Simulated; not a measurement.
**Mg2Si, response to strain**

The reference is Mg2Si (space group Fm-3m, No. 225; a = 6.325 Å). Axes: x, y, z lie along the cube axes.

Strains are applied to the cell and any free atomic positions relax; under biaxial strain the out-of-plane vector relaxes too; under stress the whole cell relaxes.

The values are results of PBEsol, PAW, 420 eV (no SOC), earlier PAW set, not measurements.

Notes on the quantities. energy relative to the base: free energy F.

```json
[
 {"case": "base", "shortest interatomic distance": "2.739 Å", "band gap": "0.12 eV", "space group": "Fm-3m (No. 225)", "energy relative to the base": "0 meV/atom"},
 {"case": "biaxial strain −3.77 %, plane normal [111], relaxed out of plane", "shortest interatomic distance": "2.661 Å", "band gap": "zero", "space group": "R-3m (No. 166)", "energy relative to the base": "…"},
 {"case": "biaxial strain −0.74 %, plane normal [111], relaxed out of plane", "shortest interatomic distance": "2.723 Å", "band gap": "0.08 eV", "space group": "R-3m (No. 166)", "energy relative to the base": "+1.0 meV/atom"},
 {"case": "biaxial strain −0.73 %, plane normal [111], relaxed out of plane", "shortest interatomic distance": "2.723 Å", "band gap": "0.08 eV", "space group": "R-3m (No. 166)", "energy relative to the base": "+0.9 meV/atom"},
 {"case": "isotropic strain +5.53 %", "shortest interatomic distance": "2.890 Å", "band gap": "0.19 eV", "space group": "Fm-3m (No. 225)", "energy relative to the base": "+86 meV/atom"},
 {"case": "uniaxial stress, 2 GPa tension along x", "shortest interatomic distance": "2.750 Å", "band gap": "0.07 eV", "space group": "I4/mmm (No. 139)", "energy relative to the base": "…"}
]
```

What belongs in the blanks?


- biaxial strain −3.77 %, plane normal [111], relaxed out of plane, energy relative to the base: +27 meV/atom
- uniaxial stress, 2 GPa tension along x, energy relative to the base: +2.5 meV/atom

Beyond what the load breaks, stability against distortions was not tested. All final runs are without spin polarisation. A zero or small gap of Mg2Si can be the functional's error rather than a property of the material.
